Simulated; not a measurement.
**CuCl, thickness series**

Take CuCl in the zinc blende structure (space group F-43m, No. 216) as the base.

```
CuCl
1.0
    0.00000     2.67871     2.67871
    2.67871     0.00000     2.67871
    2.67871     2.67871     0.00000
Cl Cu
1 1
Cartesian
  1.33935   1.33935   1.33935
  0.00000   0.00000   0.00000
```

Cartesian axes are those of the cell as printed.

Free-standing slabs (2 atom(s) a layer) normal to [110] with 15 Å of vacuum; in-plane cell held at bulk.

The values are results of r2SCAN (plane waves to 500 eV, PAW, scalar-relativistic without spin-orbit coupling), not measurements.

Notes on the quantities. layer's space group: with vacuum.

```csv
case,band gap,thickness between the outermost nuclei,shortest interatomic distance,layer's space group,gap character
base,0.97 eV,–,2.320 Å,–,–
1 layer,2.78 eV,–,2.059 Å,Pmm2 (No. 25),"indirect, Z → Γ"
2 layers,1.78 eV,2.17 Å,2.218 Å,Pmn2_1 (No. 31),direct at Γ
3 layers,1.78 eV,4.30 Å,2.224 Å,Pmm2 (No. 25),"indirect, Z → X"
4 layers,1.96 eV,6.26 Å,2.208 Å,Pmn2_1 (No. 31),direct at Γ
5 layers,1.47 eV,7.98 Å,2.231 Å,Pmm2 (No. 25),direct at Γ
6 layers,1.86 eV,10.03 Å,2.215 Å,Pmn2_1 (No. 31),"indirect, Γ → k = (0.444, 0, 0) in the run's primitive reciprocal basis"
7 layers,1.43 eV,11.84 Å,2.204 Å,Pmm2 (No. 25),direct at Γ
```

Whether these cells are dynamically stable was not tested. No Hubbard U is applied. All final runs are without spin polarisation. k-point labels follow each cell's own Brillouin zone.

The program is a first-principles code.
